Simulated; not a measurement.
The parent structure is GaP in the zinc blende structure (space group F-43m, No. 216; a = 5.451 Å).

The other end (x = 1) is InP in the zinc blende structure (space group F-43m, No. 216): 25.76 Å³/atom, gap 1.03 eV.

Method: r2SCAN (PAW, without spin-orbit coupling).

In replaces a fraction x of Ga; each row is one arrangement (x, atoms in the cell, starting space group or random), fully relaxed.

One change was made to it. Results:

The mixing energy comes out as +17 meV/atom; the volume per atom goes up by 4.04 Å³ to 24.29 Å³; the mean first-shell distances amounts to Ga–P 2.397 Å (end compound 2.361 Å), In–P 2.548 Å (end compound 2.558 Å).

Q: Name the change that was made.
A) x(In) = 0.5, 4 atoms, P-4m2
B) x(In) = 0.75, 8 atoms, Pmm2
C) x(In) = 0.25, 8 atoms, Cm

A: B, x(In) = 0.75, 8 atoms, Pmm2. For comparison, the mixing energy in the other runs: x(In) = 0.5, 4 atoms, P-4m2 gives +29 meV/atom; x(In) = 0.25, 8 atoms, Cm gives +22 meV/atom.

Each cell is one ordered arrangement of few atoms, which overstates ordering effects compared with a random alloy. No phonon test of stability was made.
